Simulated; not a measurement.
## What uniaxial strain ε_yy = −0.69 % does to NbN

Consider NbN in the rock salt structure (space group Fm-3m, No. 225; a = 4.411 Å). Axes: x, y, z lie along the cube axes.

It is then changed as follows: the cell is compressed by 0.69 % along y with no lateral relaxation, atoms relaxed at fixed cell.

All numbers come from r2SCAN, no spin-orbit coupling. k-mesh 18×18×18 (Γ-centred); smearing 0.05 eV (Fermi–Dirac).

The volume per atom drops by 0.07 Å³ to 10.66 Å³ and the space group changes from Fm-3m (No. 225) to I4/mmm (No. 139). The energy goes up by 1.1 meV/atom and the pressure (mean of the normal stresses, compression positive) goes from zero to 2.3 GPa. The band gap stays zero and the stress (xx, yy, zz, yz, xz, xy; compression positive) amounts to (1.1, 4.8, 1.1, 0.0, 0.0, 0.0) GPa (rough).

Final structure:

```
CELL_PARAMETERS angstrom
      0.00000     2.19041     2.20563
      2.20563     0.00000     2.20563
      2.20563     2.19041     0.00000
ATOMIC_POSITIONS crystal
  N  0.00000 0.00000 0.00000
  Nb 0.50000 0.50000 0.50000
```

Without a gap, meshes like the base's 18×18×18 leave anisotropic stresses uncertain by several tenths of a GPa, and small strain energies with them. No phonon test of stability was made. The final runs are not spin-polarised.
